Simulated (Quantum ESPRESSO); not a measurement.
Worked example: self-consistent single point of Mg₆NbMo (Amm2, 8 atoms in the cell) in Quantum ESPRESSO.

Method of the run: LDA (PZ), GBRV 1.5 ultrasoft (LDA) pseudopotentials (plane waves; Quantum ESPRESSO).

```yaml
crystal:
  lattice:
    - [4.91584, 0.00000, 0.00000]
    - [0.00000, 2.84244, 5.46167]
    - [0.00000, -2.84244, 5.46167]
  atoms:
    - { symbol: Mg, position: [0.50000, 0.67283, 0.17347] }
    - { symbol: Mg, position: [0.50000, 0.17347, 0.67283] }
    - { symbol: Mg, position: [0.00000, 0.83285, 0.33965] }
    - { symbol: Mg, position: [0.00000, 0.33965, 0.83285] }
    - { symbol: Mg, position: [0.00000, 0.31981, 0.31981] }
    - { symbol: Mg, position: [0.00000, 0.81571, 0.81571] }
    - { symbol: Nb, position: [0.50000, 0.17234, 0.17234] }
    - { symbol: Mo, position: [0.50000, 0.67333, 0.67333] }
```

Reference input (self-consistent single point, DFT, LDA (PZ), plane waves, GBRV 1.5 ultrasoft (LDA) pseudopotentials): ecutwfc = 40 Ry; ecutrho = 320 Ry; occupations = smearing; smearing = cold; degauss = 0.0036749 Ry; potentials = {Mg: mg_lda_v1.4.uspp.F.UPF, Nb: nb_lda_v1.uspp.F.UPF, Mo: mo_lda_v1.uspp.F.UPF}; K_POINTS = automatic 4 4 4 0 0 0; conv_thr = 1e-09 Ry; mixing_beta = 0.4. This run's input differs from it in these lines:

```diff
@@ -16,3 +16,3 @@
     smearing = 'cold',
-    degauss = 0.0036749,
+    degauss = 0.02205,
 /
```

The program printed (abridged):

```
     Self-consistent Calculation

     iteration #  1     ecut=    40.00 Ry     beta= 0.40

     total energy              =   -1007.11495116 Ry
     estimated scf accuracy    <       1.97454958 Ry

     iteration #  2     ecut=    40.00 Ry     beta= 0.40

     total energy              =   -1006.88681803 Ry
     estimated scf accuracy    <      12.23840449 Ry

     iteration #  3     ecut=    40.00 Ry     beta= 0.40

     total energy              =   -1007.73828764 Ry
     estimated scf accuracy    <       0.18386659 Ry

   [... 8 blocks of this kind left out ...]

     iteration # 12     ecut=    40.00 Ry     beta= 0.40

     total energy              =   -1007.77214144 Ry
     estimated scf accuracy    <          9.5E-09 Ry

     iteration # 13     ecut=    40.00 Ry     beta= 0.40
     End of self-consistent calculation

     the Fermi energy is     8.9170 ev

!    total energy              =   -1007.77214144 Ry
     estimated scf accuracy    <          4.4E-10 Ry
     smearing contrib. (-TS)   =       0.00015705 Ry
     internal energy E=F+TS    =   -1007.77229850 Ry

     convergence has been achieved in  13 iterations

     Forces acting on atoms (cartesian axes, Ry/au):

     atom    1 type  1   force =     0.00000000   -0.00000010    0.00185602
     atom    2 type  1   force =     0.00000000    0.00000010    0.00185602
     atom    3 type  1   force =     0.00000000   -0.00069877   -0.00076548
     atom    4 type  1   force =     0.00000000    0.00069877   -0.00076548
     atom    5 type  1   force =     0.00000000    0.00000000   -0.00133714
   [... lines left out ...]

     Total force =     0.005210     Total SCF correction =     0.000028

          total   stress  (Ry/bohr**3)                   (kbar)     P=      -19.58
  -0.00010465   0.00000000   0.00000000          -15.39        0.00        0.00
   0.00000000  -0.00018088   0.00000000            0.00      -26.61        0.00
   0.00000000   0.00000000  -0.00011376            0.00        0.00      -16.73

   JOB DONE.
```

The run converged in 13 iterations. Against the reference run the free energy falls by 1.4 meV/atom, the pressure hardly changes (-1.92 to -1.96 GPa) and the largest force goes from 0.092 to 0.086 eV/Å. Single atoms change more: the force on Nb goes from 0.009 to 0.057 eV/Å. Both runs use the same 4×4×4 k-mesh, whose convergence wasn't tested, so these shifts can hold mesh error as well as the effect of the smearing width.

The starting cell comes from a database of computed structures (which also holds hypothetical and non-ambient phases and stackings), without a prior relaxation at this level. Its lattice was rescaled by a random factor within 2.5 % of one. Spin polarisation is off.

Cost on one core of a shared machine: roughly 3 min.
